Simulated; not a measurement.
The structure below was relaxed with r2SCAN+rVV10, scalar-relativistic without spin-orbit coupling.

Space group R-3m, hexagonal axes (No. 166); a = b = 2.684 Å, c = 5.572 Å, α = β = 90.00°, γ = 120.00°

| atom | site | symmetry | x | y | z |
|---|---|---|---|---|---|
| Cr | 3b | -3m | 0.0000 | 0.0000 | 0.5000 |

Question: Write out a cell with all atoms.

Answer: 
```cif
data_Cr3
_chemical_formula_sum 'Cr3'
_space_group_name_H-M_alt 'P 1'
_space_group_IT_number 1
_cell_length_a 2.68408
_cell_length_b 2.68408
_cell_length_c 5.57164
_cell_angle_alpha 90.000
_cell_angle_beta 90.000
_cell_angle_gamma 120.000
loop_
_space_group_symop_operation_xyz
  'x, y, z'
loop_
_atom_site_label
_atom_site_type_symbol
_atom_site_fract_x
_atom_site_fract_y
_atom_site_fract_z
_atom_site_occupancy
Cr1 Cr 0.33333 0.66667 0.16667 1
Cr2 Cr 0.00000 0.00000 0.50000 1
Cr3 Cr 0.66667 0.33333 0.83333 1
```
This is the conventional cell.

Stability against distortions to lower symmetry was not tested. Seeded moments were not kept for Sb → Cr. The final runs are not spin-polarised. The cell is Sb, after this change: Sb → Cr; the result is a hypothetical phase, not in the database extracts checked. Cr changed shape or symmetry markedly on relaxing and may have left the parent's structure type.
